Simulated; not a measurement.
Take BN in the h-BN type structure (space group P6_3/mmc, No. 194) as the base.

Space group P6₃/mmc (No. 194); a = 2.500 Å, b = 2.500 Å, c = 6.412 Å, α = 90.00°, β = 90.00°, γ = 120.00°

| atom | site | symmetry | x | y | z |
|---|---|---|---|---|---|
| B | 2c | -6m2 | 0.3333 | 0.6667 | 0.2500 |
| N | 2d | -6m2 | 0.6667 | 0.3333 | 0.2500 |

Levels (PAW): PBEsol-D3(BJ) (420 eV, no spin-orbit coupling); r2SCAN (500 eV, without spin-orbit coupling); HSE06 (420 eV, spin-orbit coupling left out); PBEsol+SOC (420 eV, spin-orbit coupling included).

One geometry, relaxed with PBEsol-D3(BJ), under each level:

| level | band gap | lowest conduction level above the VBM at special points |
|---|---|---|
| PBEsol-D3(BJ) | 4.08 eV | M 4.08 eV; H 4.53 eV; L 4.60 eV; K 4.84 eV |
| r2SCAN | 4.75 eV | M 4.75 eV; H 5.24 eV; L 5.26 eV; K 5.56 eV |
| HSE06 | … | … |
| PBEsol+SOC | 4.08 eV | M 4.08 eV; H 4.53 eV; L 4.60 eV; K 4.84 eV |

Problem. Give the withheld HSE06 results. The special points calculated with HSE06 are Γ, M, H and L; K was not calculated.

Solution. 
- HSE06, band gap: 5.49 eV
- HSE06, lowest conduction level above the VBM at special points: M 5.49 eV; H 5.99 eV; L 6.02 eV; Γ 6.62 eV

The other levels were not relaxed again; they use the same geometry. The hybrid gap comes from the SCF mesh plus the semilocal run's edge points and a few special points and is an upper bound. The spin-orbit shifts are approximate. Each relaxation kept the symmetry of its starting cell; stability was not tested.
